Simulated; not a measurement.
Consider Ti3Al (space group P6_3/mmc, No. 194; a = 5.756 Å, c = 4.655 Å). Axes: x lies along a and z along c of the hexagonal cell.

The values are results of PBE (PAW; 420 eV plane waves; without spin-orbit coupling), not measurements.

Before the change:

- Band gap = zero
- Shortest interatomic distance = 282.5 pm

It is then changed as follows: the cell is compressed by 1.37 % along y with no lateral relaxation; the atoms relax in the strained cell.

How does this affect the band gap?

The band gap stays zero.

Estimate the effect on the largest internal atomic displacement.

The largest internal atomic displacement amounts to 0.018 Å.

What happens to the energy relative to the base?

The energy increases by 1.9 meV/atom.

Estimate the effect on the shortest interatomic distance.

The shortest interatomic distance shrinks by 2.33 pm, from 282.5 pm to 280.1 pm.

No phonon test of stability was made. All final runs are without spin polarisation.
